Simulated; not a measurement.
A calculation on L1₀ (CuAu-type) FePd returned lattice constant a 2.751 Å, lattice parameter c 3.739 Å, formation enthalpy -0.357 eV/atom, magnetic moment 3.49 μB.

**Question.** Which level of theory produced these numbers?
A. HSE06
B. PBE-D4
C. LDA
D. B3LYP (VWN-RPA form)

**Answer.** A, HSE06

The others give: LDA 2.635 Å, 3.672 Å, 0.010 eV/atom, 2.80 μB; PBE-D4 2.687 Å, 3.743 Å, -0.033 eV/atom, 2.96 μB; B3LYP (VWN-RPA form) 2.782 Å, 3.796 Å, -0.290 eV/atom, 3.40 μB.

Unless a cell is named, each level is at its own relaxed cell (B3LYP (VWN-RPA form) 14.69, HSE06 14.15, LDA 12.75, PBE-D4 13.51 Å³/atom).

Spin-polarised runs: LDA (parallel moments), PBE-D4 (parallel moments), B3LYP (VWN-RPA form) (parallel moments), HSE06 (parallel moments).

The program's density-functional and Hartree–Fock values are scalar-relativistic unless marked +SOC, with PAW data made under PBE.
